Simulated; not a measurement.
## Antifluorite K₂S

All values below come from r²SCAN+rVV10 (plane waves, PAW).

Numerical settings: plane-wave cutoff 500 eV, 8×8×8 k mesh, gaussian smearing 0.02 eV, scalar-relativistic PAW data made under PBE.

Cell (relaxed at this level):

Space group Fm-3m (No. 225); a = b = c = 7.3575 Å, α = β = γ = 90.00°

```csv
atom,site,symmetry,x,y,z
K,8c,-43m,0.2500,0.2500,0.2500
S,4a,m-3m,0.0000,0.0000,0.0000
```
(The calculation used a cell of 3 atoms; values per cell refer to that cell.)

For antifluorite K₂S, the band gap is 2.69 eV (on the SCF k mesh).

Computed values are for the static lattice.
